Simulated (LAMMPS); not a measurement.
Molecular dynamics of NiAl (CsCl type), a cell 115 Å long along the (001) normal (6318 atoms) with 60 % of it melted and the whole then held at 1520 K and zero normal pressure.

Level of theory: classical MD, pair style meam, file MoCoNiVFeAlCr_2nn.meam, run in LAMMPS.

```
t (ps)  crystalline share
------  -----------------
0.000               0.404
2.000               0.415
4.000               0.420
6.000               0.430
8.000               0.430
10.00               0.425
12.00               0.431
14.00               0.446
16.00               0.448
18.00               0.452
20.00               0.452
22.00               0.454
24.00               0.463
26.00               0.464
28.00               0.470
30.00               0.462
32.00               0.485
34.00               0.492
36.00               0.501
38.00               0.506
40.00               0.520
42.00               0.528
44.00               0.537
46.00               0.547
48.00               0.545
50.00               0.553
52.00               0.574
54.00               0.576
56.00               0.588
58.00               0.584
60.00               0.587
62.00               0.603
64.00               0.602
66.00               0.608
68.00               0.609
70.00               0.625
72.00               0.618
74.00               0.628
76.00               0.635
78.00               0.641
80.00               0.649
```

Extract the interface speed (growth positive), the direction.

The speed of each of the two interfaces is the slope of the share times half the cell length. interface speed (growth positive): 18.2 ± 0.7 m/s; direction: the crystal grows.
